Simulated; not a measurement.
The reference is ZnSe in the zinc blende structure (space group F-43m, No. 216; a = 5.733 Å). Axes: x, y, z lie along the cube axes.

Level of theory: Kohn–Sham DFT with the PBE functional, run with PAW and 420 eV plane waves, no spin-orbit coupling.

Base values:

The band gap is 1.15 eV and the shortest interatomic distance comes out as 4.691 bohr.

Now apply this change: tensor shear ε_xy = +1.43 % (engineering shear γ = 0.0286); the atoms relax in the strained cell.

**Question.** What happens to the band gap?

**Answer.** The band gap decreases by 0.085 eV, from 1.15 eV to 1.07 eV.

**Question.** How does this affect the largest internal atomic displacement?

**Answer.** The largest internal atomic displacement comes out as 0.013 Å.

**Question.** How does this affect the shortest interatomic distance?

**Answer.** The shortest interatomic distance drops by 0.0156 bohr to 4.676 bohr.

Stability against distortions was not tested.
